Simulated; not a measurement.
Start of a relaxation of In(As,Sb) alloy cell In9As5Sb4 (zinc blende start), prepared with a machine-learned potential:

```yaml
crystal:
  lattice:
    - [0.00025, 9.58106, 9.58109]
    - [9.58129, -0.00001, 9.58135]
    - [9.58126, 9.58129, 0.00003]
  atoms:
    - { symbol: In, position: [0.00443, 0.98357, 0.00659] }
    - { symbol: In, position: [0.98861, 0.99018, 0.34362] }
    - { symbol: In, position: [0.00151, 0.99993, 0.66525] }
    - { symbol: In, position: [0.99359, 0.34962, 0.99588] }
    - { symbol: In, position: [0.99535, 0.35031, 0.32818] }
    - { symbol: In, position: [0.99384, 0.35111, 0.65906] }
    - { symbol: In, position: [0.01073, 0.65396, 0.01197] }
    - { symbol: In, position: [0.99860, 0.66463, 0.33498] }
    - { symbol: In, position: [0.99346, 0.66118, 0.66187] }
    - { symbol: In, position: [0.33698, 0.00368, 0.00528] }
    - { symbol: In, position: [0.34308, 0.01025, 0.32600] }
    - { symbol: In, position: [0.34454, 0.98854, 0.65507] }
    - { symbol: In, position: [0.32687, 0.33243, 0.01530] }
    - { symbol: In, position: [0.32662, 0.33021, 0.32767] }
    - { symbol: In, position: [0.31681, 0.34038, 0.67070] }
    - { symbol: In, position: [0.32889, 0.65945, 0.99555] }
    - { symbol: In, position: [0.31717, 0.67060, 0.33870] }
    - { symbol: In, position: [0.33968, 0.67138, 0.67272] }
    - { symbol: In, position: [0.65380, 0.00373, 0.00676] }
    - { symbol: In, position: [0.66259, 0.99285, 0.34862] }
    - { symbol: In, position: [0.67812, 0.98765, 0.65494] }
    - { symbol: In, position: [0.66089, 0.34911, 0.99504] }
    - { symbol: In, position: [0.68180, 0.32880, 0.32714] }
    - { symbol: In, position: [0.67765, 0.34666, 0.65568] }
    - { symbol: In, position: [0.67817, 0.65471, 0.98911] }
    - { symbol: In, position: [0.67933, 0.65644, 0.34468] }
    - { symbol: In, position: [0.66852, 0.66596, 0.66490] }
    - { symbol: Sb, position: [0.07802, 0.09096, 0.08555] }
    - { symbol: Sb, position: [0.08449, 0.09146, 0.40531] }
    - { symbol: Sb, position: [0.08701, 0.09272, 0.74682] }
    - { symbol: As, position: [0.08429, 0.41302, 0.08583] }
    - { symbol: As, position: [0.08124, 0.42184, 0.41463] }
    - { symbol: As, position: [0.07311, 0.42040, 0.75252] }
    - { symbol: As, position: [0.08697, 0.74014, 0.09236] }
    - { symbol: As, position: [0.07372, 0.74687, 0.41973] }
    - { symbol: Sb, position: [0.08076, 0.73982, 0.75357] }
    - { symbol: As, position: [0.41154, 0.09190, 0.08511] }
    - { symbol: As, position: [0.42012, 0.08694, 0.41343] }
    - { symbol: Sb, position: [0.42007, 0.07993, 0.74626] }
    - { symbol: As, position: [0.41573, 0.41659, 0.08369] }
    - { symbol: Sb, position: [0.42242, 0.41050, 0.41056] }
    - { symbol: Sb, position: [0.41857, 0.41231, 0.75755] }
    - { symbol: Sb, position: [0.41809, 0.74503, 0.07863] }
    - { symbol: Sb, position: [0.42072, 0.75287, 0.41357] }
    - { symbol: As, position: [0.42527, 0.74687, 0.75362] }
    - { symbol: Sb, position: [0.74342, 0.08977, 0.08990] }
    - { symbol: As, position: [0.74718, 0.08521, 0.41390] }
    - { symbol: Sb, position: [0.74187, 0.08876, 0.74778] }
    - { symbol: As, position: [0.75213, 0.41313, 0.08305] }
    - { symbol: As, position: [0.75379, 0.41459, 0.41336] }
    - { symbol: As, position: [0.75002, 0.42351, 0.74944] }
    - { symbol: Sb, position: [0.75216, 0.74448, 0.08552] }
    - { symbol: As, position: [0.75400, 0.74816, 0.42167] }
    - { symbol: As, position: [0.75166, 0.74488, 0.74538] }
```

All values below come from PBE (plane waves to 420 eV, PAW). No spin–orbit coupling. Its k-point mesh 2×2×2 shifted by 0.5, 0.5, 0.5, Fermi–Dirac width 0.01 eV.

Held fixed: nothing of the cell; free forces relaxed under 0.03 eV/Å.

Question: What does it relax into, and how much energy is released?

Answer: The energy falls by 0.480 eV, and the end has space group P1.

```yaml
crystal:
  lattice:
    - [-0.02798, 9.56714, 9.56838]
    - [9.56663, -0.02747, 9.56787]
    - [9.56568, 9.56569, -0.02652]
  atoms:
    - { symbol: In, position: [0.00565, 0.98600, 0.00334] }
    - { symbol: In, position: [0.99183, 0.99212, 0.34096] }
    - { symbol: In, position: [0.00023, 0.99930, 0.66688] }
    - { symbol: In, position: [0.99544, 0.34432, 0.99662] }
    - { symbol: In, position: [0.99674, 0.34360, 0.32984] }
    - { symbol: In, position: [0.99535, 0.34469, 0.66242] }
    - { symbol: In, position: [0.00791, 0.65856, 0.00743] }
    - { symbol: In, position: [0.99958, 0.66502, 0.33430] }
    - { symbol: In, position: [0.99518, 0.66312, 0.66311] }
    - { symbol: In, position: [0.33665, 0.00392, 0.00450] }
    - { symbol: In, position: [0.34123, 0.00664, 0.32719] }
    - { symbol: In, position: [0.34094, 0.99153, 0.65916] }
    - { symbol: In, position: [0.32932, 0.33191, 0.00989] }
    - { symbol: In, position: [0.32946, 0.33065, 0.32972] }
    - { symbol: In, position: [0.32017, 0.33792, 0.67068] }
    - { symbol: In, position: [0.33006, 0.66275, 0.99697] }
    - { symbol: In, position: [0.32009, 0.67104, 0.33755] }
    - { symbol: In, position: [0.33737, 0.67114, 0.67046] }
    - { symbol: In, position: [0.65454, 0.00460, 0.00406] }
    - { symbol: In, position: [0.66342, 0.99553, 0.34314] }
    - { symbol: In, position: [0.67397, 0.99258, 0.65860] }
    - { symbol: In, position: [0.66335, 0.34334, 0.99577] }
    - { symbol: In, position: [0.67724, 0.33024, 0.32962] }
    - { symbol: In, position: [0.67439, 0.34112, 0.65837] }
    - { symbol: In, position: [0.67480, 0.65926, 0.99233] }
    - { symbol: In, position: [0.67427, 0.65947, 0.34011] }
    - { symbol: In, position: [0.66765, 0.66624, 0.66536] }
    - { symbol: Sb, position: [0.08112, 0.08544, 0.08522] }
    - { symbol: Sb, position: [0.08404, 0.08640, 0.41253] }
    - { symbol: Sb, position: [0.08582, 0.08595, 0.74815] }
    - { symbol: As, position: [0.08353, 0.41609, 0.08539] }
    - { symbol: As, position: [0.08190, 0.41958, 0.41502] }
    - { symbol: As, position: [0.07651, 0.42063, 0.75061] }
    - { symbol: As, position: [0.08608, 0.74279, 0.08819] }
    - { symbol: As, position: [0.07653, 0.74828, 0.41909] }
    - { symbol: Sb, position: [0.08343, 0.74549, 0.75190] }
    - { symbol: As, position: [0.41370, 0.08878, 0.08584] }
    - { symbol: As, position: [0.41897, 0.08402, 0.41507] }
    - { symbol: Sb, position: [0.41801, 0.08202, 0.74865] }
    - { symbol: As, position: [0.41537, 0.41699, 0.08345] }
    - { symbol: Sb, position: [0.41692, 0.41550, 0.41523] }
    - { symbol: Sb, position: [0.41706, 0.41675, 0.75299] }
    - { symbol: Sb, position: [0.41747, 0.74851, 0.08181] }
    - { symbol: Sb, position: [0.41869, 0.75154, 0.41635] }
    - { symbol: As, position: [0.42165, 0.74786, 0.75087] }
    - { symbol: Sb, position: [0.74853, 0.08468, 0.08611] }
    - { symbol: As, position: [0.74954, 0.08196, 0.41603] }
    - { symbol: Sb, position: [0.74736, 0.08559, 0.74853] }
    - { symbol: As, position: [0.75148, 0.41657, 0.08160] }
    - { symbol: As, position: [0.75422, 0.41686, 0.41442] }
    - { symbol: As, position: [0.74974, 0.42229, 0.74803] }
    - { symbol: Sb, position: [0.75215, 0.74774, 0.08435] }
    - { symbol: As, position: [0.75206, 0.74820, 0.41987] }
    - { symbol: As, position: [0.75125, 0.74688, 0.74632] }
```
